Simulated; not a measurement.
GeO2: Li interstitial (started 1.67 Å from the nearest host atom), symmetric start

The reference is a 12-atom supercell of GeO₂ in the rutile structure (space group P4_2/mnm, No. 136; a = 4.411 Å, c = 2.870 Å) at its relaxed geometry.

Modification: a neutral Li interstitial (started 1.67 Å from the nearest host atom), symmetric start, atoms relaxed at fixed cell.

Calculations: r2SCAN, PAW, 500 eV (without spin-orbit coupling). Γ-centred 6×6×6 mesh, Fermi–Dirac width 0.01 eV.

```tsv
quantity	base	changed	shift
pressure	0.0 GPa	24.1 GPa	+24.1 GPa
largest displacement of a host atom from its site in the perfect cell	–	0.21 Å	–
final site of the added atom	–	6 O at 1.79–1.97 Å and 2 Ge at 2.40 Å	–
```

Cost of the whole job for the changed cell (relaxation, final SCF and bands): roughly 24 core-minutes.

Other magnetic orders, which the real material may have, were not ruled out. In so small a cell the defect repeats every few ångströms: this is an ordered compound, not a dilute defect. The mesh was chosen for an insulator and is coarse for the gapless case. The defect started on the symmetric site and kept its symmetry, so it may sit on a saddle. Seeded moments were not kept for Li interstitial (started 1.67 Å from the nearest host atom). The defect cell is spin-polarised and ends with 0.0 μB.
